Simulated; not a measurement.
Consider Mg2Si (space group Fm-3m, No. 225; a = 6.3644 Å). Axes: x, y, z lie along the cube axes.

Method: PBE, no SOC, earlier PAW set.

It is then changed as follows: uniaxial strain ε_zz = +1.50 %, all other strain components held at zero, atoms relaxed at fixed cell.

Q: Predict the stress tensor and what it implies for the stiffness.

A: Stress of the strained cell less that of the base (GPa, compression positive):
```
  -0.33    0.00    0.00
   0.00   -0.33    0.00
   0.00    0.00   -1.68
```

Then −Δσ_ii/ε with ε = 0.0150 gives secant stiffness values (nonlinear terms included at this strain): C33 ≈ 112 GPa, C13 ≈ 22 GPa and C23 ≈ 22 GPa.

Whether these cells are dynamically stable was not tested.
